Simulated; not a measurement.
Surface energy of the (211) surface of tetragonal indium in its 1x1 cell, outermost plane spacing 1.43 Å in the ideal cut, worked from total energies, which count from the potentials' own zero.

The numbers are results of PBE (plane waves to 420 eV, PAW), not measurements.

Slab: 8 atoms, 10.0 Å thick at the start (thin: gaps and levels are the slab's own); k 11x7x1, smearing 0.1 eV, dipole-corrected; all atoms relaxed; held to the start's symmetry, so lower structures may exist; no spin, no spin-orbit, no U.

| quantity | value |
|---|---|
| slab, In8 | -44781.9280 eV |
| bulk cell, In, on the slab's in-plane mesh | -5597.8461 eV |
| area of one face | 19.264 Å² |

Q: What surface energy follows, as the mean over the slab's two faces?

A: the slab holds N = 8 bulk cells, so E(slab) − N·E(bulk) = 0.841 eV. Divided by 2A = 38.53 Å² this is 21.8 meV/Å², and with 1 eV/Å² = 16.02 J/m², γ = 0.35 J/m².
